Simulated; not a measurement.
Step 10 of the relaxation of P on the Si site in beta Si3N4, charge 0: positions (Å) and forces (eV/Å). Computed with PBE, PAW (plane waves to 420 eV). 2×2×2 shifted k-points, spin-polarised from a moment of 1 μB. The relaxation began from the geometry relaxed at the charge before, with small random moves.

```
84
Lattice="7.6637 0.0000 0.0000 0.0000 13.2739 0.0000 0.0000 0.0000 8.7798" Properties=species:S:1:pos:R:3:forces:R:3 pbc="T T T"
P      0.2840     2.6578     0.7712    0.0215    0.0839    0.0742
Si     1.3843     5.4528     0.7349    0.0131   -0.0090   -0.0015
Si     1.6055     8.1609     2.1932    0.0068   -0.0094   -0.0047
Si     2.2242    11.7557     0.7223   -0.0200    0.0156    0.0022
Si     2.4249     1.1609     2.1953   -0.0302    0.0342   -0.0092
Si     3.6027     3.9374     2.2004   -0.0173    0.0170   -0.0007
Si     4.0467     9.3383     0.7312   -0.0049    0.0019    0.0028
Si     5.2311    12.1157     0.7290    0.0046   -0.0080    0.0020
Si     5.4335     1.5467     2.2003    0.0414    0.0058    0.0099
Si     6.0409     5.0829     0.7382    0.0323   -0.0372    0.0018
Si     6.2761     7.7935     2.1922   -0.0042    0.0052    0.0079
Si     7.4552    10.5759     2.1906   -0.0006    0.0058   -0.0061
N     -0.0060     4.3510     0.7569    0.0115   -0.0017    0.0077
N      0.0023     8.8442     2.1925    0.0015    0.0051    0.0035
N      0.9965     2.1896     2.2872   -0.0985   -0.0251    0.0737
N      1.3883    11.2864     2.1861   -0.0046   -0.0126    0.0083
N      1.4047     6.4181     2.1912   -0.0051    0.0105    0.0144
N      2.3723     0.2288     0.7158    0.0370   -0.0343   -0.0129
N      2.4534     8.6137     0.7327    0.0030   -0.0004   -0.0011
N      2.7895     4.4255     0.7323    0.0771    0.0356   -0.0110
N      3.8199     2.2104     2.1883    0.0489    0.0020   -0.0336
N      3.8331    11.0730     0.7283    0.0029   -0.0067   -0.0030
N      4.8637     8.8252     2.1897   -0.0014   -0.0010    0.0029
N      5.1982     4.6497     2.2009    0.0369   -0.0135   -0.0133
N      5.2645    13.0801     2.1883    0.0009   -0.0180    0.0119
N      6.2607     6.8193     0.7329   -0.0172    0.0127    0.0073
N      6.3389     2.0126     0.7425   -0.0154    0.0181   -0.0176
N      6.6414    11.0821     0.7280   -0.0143   -0.0071   -0.0024
Si     0.1708     2.7084     3.6971    0.0509   -0.0491   -0.0923
Si     1.3783     5.4740     3.6654   -0.0115   -0.0038   -0.0294
Si     1.6069     8.1683     5.1226    0.0037   -0.0056    0.0015
Si     2.2327    11.7367     3.6506   -0.0055    0.0097   -0.0151
Si     2.4174     1.1600     5.1167    0.0011   -0.0122   -0.0634
Si     3.6028     3.9423     5.1242    0.0029    0.0089   -0.0106
Si     4.0500     9.3288     3.6556    0.0041   -0.0068   -0.0045
Si     5.2281    12.1149     3.6541   -0.0091    0.0117   -0.0056
Si     5.4088     1.5348     5.1273   -0.0029   -0.0026   -0.0145
Si     6.0418     5.1109     3.6647    0.0006   -0.0171   -0.0050
Si     6.2739     7.7984     5.1224   -0.0077    0.0008   -0.0025
Si     7.4536    10.5769     5.1170   -0.0056   -0.0040   -0.0022
N     -0.0193     4.4358     3.6722   -0.0216    0.0040   -0.0413
N      0.0014     8.8470     5.1207    0.0050    0.0024   -0.0008
N      1.0071     2.1807     5.1005   -0.0289    0.0186    0.0001
N      1.3932    11.2714     5.1127    0.0017    0.0065    0.0057
N      1.4163     6.4330     5.1250   -0.0019   -0.0098    0.0001
N      2.4095     0.1993     3.6492    0.0064   -0.0136    0.0461
N      2.4531     8.6120     3.6555    0.0000    0.0017    0.0048
N      2.7920     4.4499     3.6595    0.0031   -0.0099    0.0120
N      3.8056     2.2134     5.1237    0.0200    0.0028    0.0095
N      3.8392    11.0595     3.6502    0.0057   -0.0013    0.0062
N      4.8606     8.8238     5.1205   -0.0010    0.0022    0.0033
N      5.1977     4.6575     5.1241   -0.0066   -0.0060   -0.0043
N      5.2539    13.0674     5.1194    0.0063    0.0037    0.0071
N      6.2353     6.8446     3.6580   -0.0001    0.0129    0.0040
N      6.2412     2.0067     3.6694   -0.0220    0.0014   -0.0187
N      6.6413    11.0846     3.6531    0.0010   -0.0024    0.0084
Si     0.2101     2.7009     6.5418    0.0097   -0.0112   -0.0148
Si     1.3821     5.4709     6.5862   -0.0125    0.0107    0.0228
Si     1.6041     8.1606     8.0530    0.0050   -0.0166    0.0021
Si     2.2402    11.7241     6.5744   -0.0100    0.0022    0.0143
Si     2.4499     1.1646     8.0021    0.0245   -0.0221    0.0731
Si     3.6092     3.9271     8.0455   -0.0257    0.0283    0.0148
Si     4.0524     9.3210     6.5883   -0.0003   -0.0077    0.0014
Si     5.2281    12.1119     6.5841    0.0000    0.0058    0.0000
Si     5.4644     1.5430     8.0421    0.0798    0.0222    0.0186
Si     6.0486     5.1048     6.5840    0.0034   -0.0145    0.0081
Si     6.2765     7.7903     8.0514    0.0020    0.0040   -0.0081
Si     7.4553    10.5757     8.0435    0.0003   -0.0001    0.0079
N     -0.0122     4.4312     6.5775   -0.0120    0.0046    0.0093
N      0.0013     8.8434     8.0497   -0.0021    0.0070   -0.0022
N      1.0835     2.1983     7.8923   -0.1765   -0.0364   -0.0120
N      1.3903    11.2816     8.0399   -0.0025   -0.0099   -0.0095
N      1.3997     6.4175     8.0595   -0.0073    0.0068   -0.0180
N      2.4443     0.1774     6.5607   -0.0041    0.0260   -0.0161
N      2.4532     8.6086     6.5900    0.0017    0.0057   -0.0047
N      2.8036     4.4584     6.5881    0.0022   -0.0174   -0.0086
N      3.8568     2.2042     8.0566    0.0258    0.0001    0.0132
N      3.8451    11.0485     6.5890    0.0000    0.0139   -0.0053
N      4.8635     8.8196     8.0547    0.0008   -0.0001   -0.0055
N      5.2063     4.6491     8.0514    0.0319   -0.0210    0.0097
N      5.2736    13.0769     8.0502    0.0071   -0.0034   -0.0114
N      6.2371     6.8417     6.5854   -0.0026    0.0138    0.0026
N      6.2697     2.0007     6.5708   -0.0311   -0.0064    0.0104
N      6.6424    11.0828     6.5810   -0.0012    0.0030   -0.0042
```

The cell's energy here lies 0.053 eV above the relaxed end, reached after 19 steps.
